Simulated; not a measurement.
**MgH2: pressure series**

The reference is MgH₂ in the rutile structure (space group P4_2/mnm, No. 136; a = 4.4762 Å, c = 3.0079 Å).

Cell and atoms are relaxed at each pressure.

Calculations: PBEsol (PAW, no spin-orbit coupling).

```json
[
 {"P (GPa)": "0.89", "V (Å³/atom)": "9.873"},
 {"P (GPa)": "2.08", "V (Å³/atom)": "9.661"},
 {"P (GPa)": "4.50", "V (Å³/atom)": "9.286"},
 {"P (GPa)": "9.00", "V (Å³/atom)": "8.723"},
 {"P (GPa)": "15.00", "V (Å³/atom)": "8.147"},
 {"P (GPa)": "30.00", "V (Å³/atom)": "7.163"}
]
```

### Question
Fit a third-order Birch–Murnaghan equation of state.

### Answer
Least squares on P(V) = (3B₀/2)[(V₀/V)^(7/3) − (V₀/V)^(5/3)]·[1 + (3/4)(B₀′ − 4)((V₀/V)^(2/3) − 1)] gives V₀ = 10.04 Å³/atom, B₀ = 50 GPa and B₀′ = 3.5.

Load acts through the strain it causes; cell and atoms are relaxed under it. Stability against distortions was not tested. Competing high-pressure phases were not computed.
